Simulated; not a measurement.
Consider Al vacancy in ScAl3 (Pm-3m), neutral cell. The step: one Sc neighbour of the other sublattice jumps into the vacancy and becomes an antisite; the atom moves 2.71 Å along (0.47, 0.00, 0.47) of the unit cell; from a vacant Al site with 12 nearest neighbours to a vacant Sc site with 12 nearest neighbours, Sc on the Al site 2.90 Å away; the moving atom starts with neighbours Al at 2.88, 8 Al at 2.90, 2 Al at 2.90 Å and ends with 4 Al at 2.85, 4 Al at 2.99; 2 Sc at 2.98, Sc at 3.16 Å. DFT values are from the program (plane-wave PAW, 420 eV unless said) in a cell of 32 host sites, spin-restricted, static, with no finite-size correction. Forms of the defect that were not tried may lie lower. For the PBE band: the saddle point's order was not checked, and it lies on a symmetry element of the cell, where a band can be held.

```tsv
Level	Forward barrier (eV)	Cost of the band or of the saddle's single point
CHGNet universal potential (has no charge state), its own band	0.72	-
PBE, a 2×2×2 k-point mesh shifted by half a step, band relaxed	1.90	very roughly 4 core-minutes
PBE, a 4×4×4 k-point mesh shifted by half a step, same geometries	1.81	very roughly 90 core-seconds
r2SCAN at 500 eV, a 2×2×2 k-point mesh shifted by half a step, same geometries	2.04	about 40 core-seconds (a rough figure)
```

The program is an electronic-structure code.
